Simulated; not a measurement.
Band gap of WSe₂ (P-3m1, No. 164, 12 atoms in the cell: a film of four layers, with a wide empty gap between it and its periodic images, not bulk WSe₂; start mp-1028698; a measured phase of this formula has another space group) at several levels of theory

No measured value is used here.

```
level (code)     value (eV)  cell (Å³/atom)
---------------  ----------  --------------
LDA           0.99           26.32
PBEsol        1.15           27.62
r²SCAN        1.44           28.99
```

Computed values are for a static lattice. Spin–orbit coupling is included only where a level's name says +SOC; with heavier elements it mostly lowers gaps and can invert bands. The crystal itself was run without spin with LDA, PBEsol, r²SCAN; a magnetic state was not tried in these runs. Each level is taken at its own relaxed cell, whose volume includes the empty gap and so isn't that of bulk WSe₂. Cutoffs differ between the levels. The program's density-functional and Hartree–Fock values are scalar-relativistic unless marked +SOC, with PAW data made under PBE.

A start named mp-… is a Materials Project structure, which need not be a measured phase.

The program is a code for electronic structure.
